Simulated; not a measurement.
A periodic model of liquid or glassy (it is in mid-quench) Si26O36C8: The frame is taken from the quench, at a set temperature of 2392 K (mean kinetic temperature of the ramp that ends there 2488 K), run with the CHGNet potential and a short-range wall. O atoms were pushed apart under 1.9 Å during the dynamics, to hinder bonds among them. The volume is set by the preparation, not predicted. It is a model cell: composition and starting density were chosen by hand, and all elements were melted together. The stretch lasted under a few ps.

```
CELL_PARAMETERS angstrom
      9.86557     0.00000     0.00000
      0.00000     9.86557     0.00000
      0.00000     0.00000     9.86557
ATOMIC_POSITIONS crystal
  Si 0.17209 0.64432 0.20006
  Si 0.60241 0.52919 0.59162
  Si 0.53026 0.34905 0.34771
  Si 0.48218 0.26320 0.69100
  Si 0.05620 0.96203 0.34269
  Si 0.08998 0.15172 0.12637
  Si 0.15071 0.43516 0.96212
  Si 0.44382 0.94029 0.56365
  Si 0.00840 0.39713 0.41157
  Si 0.79576 0.39184 0.15554
  Si 0.72477 0.02322 0.74096
  Si 0.63874 0.25909 0.98412
  Si 0.27379 0.33770 0.72376
  Si 0.72393 0.76043 0.91536
  Si 0.48607 0.68114 0.89731
  Si 0.00453 0.69820 0.97267
  Si 0.49346 0.99291 0.31792
  Si 0.98123 0.09392 0.68979
  Si 0.66444 0.16163 0.46511
  Si 0.25492 0.20927 0.42699
  Si 0.33930 0.70132 0.68671
  Si 0.03386 0.65519 0.69688
  Si 0.90614 0.84390 0.48727
  Si 0.56680 0.97586 0.06623
  Si 0.33094 0.90397 0.87051
  Si 0.40932 0.42249 0.10473
  O  0.28873 0.40872 0.02944
  O  0.47577 0.99612 0.92078
  O  0.07308 0.31697 0.06989
  O  0.55381 0.46411 0.46575
  O  0.65083 0.01409 0.38023
  O  0.23557 0.94529 0.00283
  O  0.68663 0.08595 0.05638
  O  0.77822 0.88385 0.81660
  O  0.39629 0.43898 0.27671
  O  0.55795 0.42295 0.69508
  O  0.62191 0.70544 0.79370
  O  0.16429 0.34573 0.37285
  O  0.14742 0.37146 0.81749
  O  0.50851 0.57469 0.01915
  O  0.85921 0.17069 0.75350
  O  0.97608 0.76070 0.58181
  O  0.34036 0.65874 0.84537
  O  0.20118 0.06549 0.34657
  O  0.03309 0.75839 0.81925
  O  0.89323 0.53035 0.69437
  O  0.46931 0.65797 0.59753
  O  0.67837 0.26445 0.32702
  O  0.86294 0.99977 0.59777
  O  0.09832 0.82207 0.22596
  O  0.84820 0.67993 0.97181
  O  0.46374 0.93390 0.17326
  O  0.95296 0.06517 0.21136
  O  0.70459 0.71930 0.34290
  O  0.05593 0.55202 0.92869
  O  0.38970 0.89268 0.41549
  O  0.51262 0.28639 0.13099
  O  0.19815 0.25260 0.59755
  O  0.91290 0.48167 0.26873
  O  0.65618 0.82785 0.05343
  O  0.56540 0.19828 0.84257
  O  0.17710 0.59511 0.64473
  C  0.14217 0.02931 0.96641
  C  0.48799 0.12428 0.53763
  C  0.22076 0.97325 0.73963
  C  0.78863 0.55055 0.63470
  C  0.72270 0.75853 0.45473
  C  0.42575 0.21753 0.39821
  C  0.26356 0.87520 0.64029
  C  0.11665 0.02421 0.81787
```

All values below come from PBE, scalar-relativistic without spin-orbit coupling (plane waves to 420 eV, PAW). Sampling: the zone centre alone; Fermi-Dirac width 0.1 eV; no spin polarisation.

### Question
What static pressure (without the ions' kinetic part) does the frame have on this sampling and cutoff?

### Answer
6.08 GPa

### Question
Give the DFT forces beside those of the CHGNet potential, and the mean absolute difference of the components.

### Answer

```tsv
atom	Fx	Fy	Fz	Fx CHGNet	Fy CHGNet	Fz CHGNet
Si1	-2.77	4.43	0.03	-1.82	3.39	0.33
Si2	2.39	5.90	3.28	1.62	5.69	2.40
Si3	-1.04	2.21	-2.02	-0.73	2.19	-1.18
Si4	3.18	-0.91	2.42	1.38	-0.39	1.89
Si5	0.35	-0.61	-3.87	0.08	-0.05	-3.66
Si6	-1.41	-0.91	-1.74	-1.87	-0.40	-1.37
Si7	-3.95	-4.50	2.42	-2.72	-4.33	2.64
Si8	-0.72	-0.04	2.77	-1.17	-0.93	0.95
Si9	-0.95	0.85	-0.72	-0.88	0.75	-1.79
Si10	1.41	1.76	2.17	2.16	1.10	2.21
Si11	0.84	0.65	-1.59	2.04	0.40	-0.44
Si12	0.47	-2.13	0.73	0.02	-2.12	1.15
Si13	-1.32	-1.43	-2.73	0.08	-0.94	-2.19
Si14	-0.05	4.30	-0.04	-0.65	2.99	-0.02
Si15	2.36	1.99	2.85	4.30	1.34	2.56
Si16	3.64	2.08	2.75	2.31	1.97	1.09
Si17	-1.31	1.44	3.81	-0.83	1.13	3.63
Si18	1.12	-0.99	-0.59	1.31	-0.75	-0.11
Si19	1.85	-1.19	1.84	0.30	-0.48	-0.29
Si20	-3.62	1.13	0.96	-3.97	0.91	0.58
Si21	-3.50	0.17	-4.06	-3.06	0.71	-4.22
Si22	0.22	-0.32	-2.02	0.72	0.37	-1.75
Si23	-6.08	8.37	-5.18	-4.71	6.23	-5.04
Si24	3.40	-0.74	-7.78	3.46	-0.49	-6.20
Si25	5.20	1.50	1.88	2.90	2.28	0.31
Si26	12.53	2.40	8.34	11.61	2.26	7.66
O27	-5.44	-0.42	-5.05	-5.70	-0.63	-4.88
O28	-0.96	-1.06	0.85	-1.60	-2.29	0.38
O29	-1.09	-0.61	-0.27	-0.30	-0.77	-0.23
O30	-0.17	-2.30	-6.76	-0.52	-2.53	-6.88
O31	-0.82	-1.58	-2.06	-0.06	-1.10	-1.52
O32	0.99	-1.17	1.86	0.13	-0.73	1.22
O33	-0.95	2.25	-0.06	-0.88	2.45	-0.22
O34	0.71	0.92	0.75	0.37	1.07	0.26
O35	1.09	1.17	-2.85	0.81	1.09	-2.13
O36	-1.88	-4.42	3.84	-1.45	-4.54	3.80
O37	-1.05	-2.16	2.08	-1.50	-1.42	1.93
O38	-0.59	-0.80	-1.09	-0.65	-0.36	-0.68
O39	0.44	-1.76	-1.81	0.08	-1.82	-2.04
O40	-0.91	-2.82	1.53	-0.92	-2.22	0.99
O41	-2.72	0.70	2.52	-2.14	0.59	1.92
O42	5.00	-7.05	6.12	4.37	-5.75	5.43
O43	-4.34	-4.34	-1.69	-3.91	-2.68	-0.46
O44	-1.31	0.47	1.05	-1.08	0.51	1.02
O45	0.27	1.07	0.65	0.23	0.95	0.70
O46	3.70	0.31	2.33	1.44	0.24	0.67
O47	0.39	-1.02	0.24	0.88	-0.95	0.41
O48	-0.04	1.78	-0.13	-0.07	1.13	0.42
O49	1.01	-2.25	-0.91	0.81	-1.82	-0.50
O50	0.82	-0.28	2.58	0.87	-0.97	1.41
O51	-2.56	-1.91	0.67	-2.07	-1.66	0.81
O52	-2.50	-0.45	2.31	-2.83	-0.54	2.42
O53	3.67	0.70	0.83	3.18	0.22	0.50
O54	-1.31	-0.41	-0.34	-0.15	0.33	1.55
O55	-0.89	-0.86	-0.74	-1.01	0.67	0.24
O56	2.66	0.77	-2.65	1.81	0.58	-2.09
O57	-0.17	1.10	-3.12	0.16	0.78	-2.54
O58	0.93	-0.77	-0.86	1.14	-1.00	-0.57
O59	0.40	-2.14	-0.37	-0.49	-2.26	-0.17
O60	-0.53	-0.25	-0.97	-0.52	-0.06	-0.93
O61	-0.99	2.08	-2.05	-0.61	1.92	-1.61
O62	1.40	0.40	0.46	0.99	0.43	0.71
C63	-3.49	2.24	-0.71	-1.54	1.72	0.14
C64	-1.64	4.05	1.03	-0.90	4.75	0.84
C65	0.97	-1.95	1.68	1.29	-2.37	0.36
C66	-4.79	0.82	-3.48	-1.68	-0.14	-1.04
C67	1.83	-0.25	-0.12	0.35	-0.26	-1.96
C68	1.34	-5.52	1.64	2.18	-6.10	2.53
C69	1.64	0.57	-0.02	1.24	1.61	1.36
C70	-0.41	1.73	-0.80	-1.64	1.13	-0.67
```
(forces in eV/Å)
Mean absolute difference 0.598 eV/Å against an r.m.s. DFT component of 2.63 eV/Å.
